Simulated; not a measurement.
```
CELL_PARAMETERS angstrom
      3.88195     0.00000     0.00000
      0.00000     6.39576     0.00000
      0.00000     0.00000    35.67421
ATOMIC_POSITIONS crystal
  Ga 0.00000 0.00932 0.00147
  P  0.00000 0.38026 0.99885
  Ga 0.50000 0.50932 0.02977
  P  0.50000 0.88026 0.03239
  Ga 0.50000 0.99541 0.09581
  As 0.50000 0.37659 0.09485
  Ga 0.00000 0.49767 0.12973
  As 0.00000 0.87725 0.13122
  Ga 0.00000 0.99766 0.19704
  As 0.00000 0.37651 0.19532
  Ga 0.50000 0.49781 0.23016
  As 0.50000 0.87671 0.23204
  Ga 0.50000 0.99787 0.29780
  As 0.50000 0.37681 0.29583
  Ga 0.00000 0.49801 0.33072
  As 0.00000 0.87691 0.33278
  Ga 0.00000 0.99804 0.39853
  As 0.00000 0.37696 0.39643
  Ga 0.50000 0.49809 0.43135
  As 0.50000 0.87700 0.43349
  Ga 0.50000 0.99809 0.49922
  As 0.50000 0.37701 0.49707
  Ga 0.00000 0.49809 0.53201
  As 0.00000 0.87701 0.53417
  Ga 0.00000 0.99809 0.59989
  As 0.00000 0.37700 0.59775
  Ga 0.50000 0.49804 0.63271
  As 0.50000 0.87696 0.63481
  Ga 0.50000 0.99801 0.70052
  As 0.50000 0.37691 0.69846
  Ga 0.00000 0.49787 0.73344
  As 0.00000 0.87681 0.73541
  Ga 0.00000 0.99781 0.80108
  As 0.00000 0.37671 0.79920
  Ga 0.50000 0.49766 0.83420
  As 0.50000 0.87651 0.83592
  Ga 0.50000 0.99767 0.90151
  As 0.50000 0.37725 0.90002
  Ga 0.00000 0.49541 0.93543
  As 0.00000 0.87659 0.93639
```

Methods: PBE (plane waves to 420 eV, PAW); HSE06 (plane waves to 420 eV, PAW). Geometries and values that name no level are of the first. Scalar-relativistic, without spin–orbit coupling; PBE gaps are too small against experiment. Its k-point mesh 8×5×1, Fermi–Dirac width 0.01 eV. HSE06 ran on meshes of its own (4×3×1); its edges and gaps are taken over the mesh and over extra points off it, mostly where PBE has its edges.

Q: This cell holds two materials in layers. Name them, and give its gap.

A: A (10-10) superlattice of 1 layers of GaP and 9 of GaAs (both in the wurtzite type), in-plane lattice that of GaP; the cell holds Ga20P2As18 (GaP and GaAs held in this type, which need not be the stable form).
| Item | Result |
|---|---|
| strain of bulk GaAs held on this lattice, in plane and along the normal | -4.16 %, then +2.42 % |
| PBE gap of the superlattice over the mesh and listed points off it | 0.21 eV |
| HSE06 gap of the superlattice over the mesh and listed points off it | 0.91 eV |
